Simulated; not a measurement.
# TiC under a change: C interstitial (started 1.69 Å from the nearest host atom), symmetric start

Take an 8-atom supercell of TiC in the rock salt structure (space group Fm-3m, No. 225; a = 4.329 Å) at its relaxed geometry as the base.

It is then changed as follows: a neutral C interstitial (started 1.69 Å from the nearest host atom), symmetric start, atoms relaxed at fixed cell.

Calculations: Kohn–Sham DFT with the r2SCAN functional, run with PAW and 500 eV plane waves, no spin-orbit coupling, earlier PAW set. Γ-centred 8×8×8 mesh, Fermi–Dirac width 0.05 eV.

| quantity | base | changed | shift |
|---|---|---|---|
| pressure | 0.0 GPa | 23.4 GPa | +23.46 GPa |
| final site of the added atom | – | 2 C at 1.46 Å and 4 Ti at 1.90–2.14 Å | – |

The cell is small, so the values are those of an ordered compound at a high defect concentration; dilute-limit values will differ. The defect started on the symmetric site and kept its symmetry, so it may sit on a saddle. The final runs are not spin-polarised. The defect cell is not spin-polarised.
